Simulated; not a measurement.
# zincblende BAs (F-43m) under uniaxial stress along [111]

Cell and atoms are relaxed with PBEsol to each stress (compression positive); bands and masses by PBE with spin-orbit coupling, rigid bands (plane waves, PAW). Strains are changes of length against the unloaded cell.

AsB is modelled in the cubic space group F-43m (No. 216), the zinc blende structure, Pearson symbol cF8. Conventional cell: a = 4.7679 Å, b = 4.7679 Å, c = 4.7679 Å, α = 90.00°, β = 90.00°, γ = 90.00°. B on 4a has 4 As at 2.065 Å (tetrahedral). As on 4d has 4 B at 2.065 Å (tetrahedral). (Neighbours: up to the widest gap in distance over summed covalent radii, below 1.35, at either atom.)
(The calculation used a cell of 2 atoms; values per cell refer to that cell.)

```tsv
stress (GPa)	strain [111] (%)	strain [1−10] (%)	gap (eV)	mean mₑ*
-16.00	5.53	-0.46	0.912	0.35
-9.60	3.11	-0.29	1.014	0.33
-3.20	0.98	-0.10	1.089	0.31
0	0	0	1.116	0.31
3.20	-0.95	0.10	1.067	0.31
9.60	-2.74	0.33	0.914	0.33
```

[111] is the direction of the load; [11−2] strains as [1−10]. Masses are conductivity masses at 300 K in electron masses, harmonic means over x, y and z.

Problem. From the two loads next to zero, find the Young modulus and the ratio of transverse to axial strain.

Solution. Between -3.20 and 3.20 GPa the strain along [111] changes by -1.93 % and that along [1−10] by 0.20 %. The modulus is 6.40/0.0193 = 330 GPa and the ratio of the strains 0.10 (PBEsol, atoms relaxed).

Problem. Is the response still linear at the largest tension?

Solution. The modulus predicts 4.82 % at -16.00 GPa; the table has 5.53 %, so the crystal is softer there.

Problem. How fast does the gap move on either side of zero load?

Solution. Under tension, (1.014 − 1.116) eV over -9.60 GPa = 11 meV/GPa, or about -3.3 eV per unit strain; under compression, (1.067 − 1.116) eV over 3.20 GPa = -15 meV/GPa, or about 5.2 eV per unit strain. The two slopes part by 26 meV/GPa; gaps are resolved to about 0.01 eV, which allows 4 meV/GPa, so they differ, even in sign: the gap has a turning point near zero load.

Masses are those of dilute carriers in rigid bands with one relaxation time, without polarons. Third decimals of gaps are kept for the arithmetic. Every relaxation keeps the zincblende phase (space group R3m under this load), so a transition, a distortion that breaks the symmetry or fracture can't show.
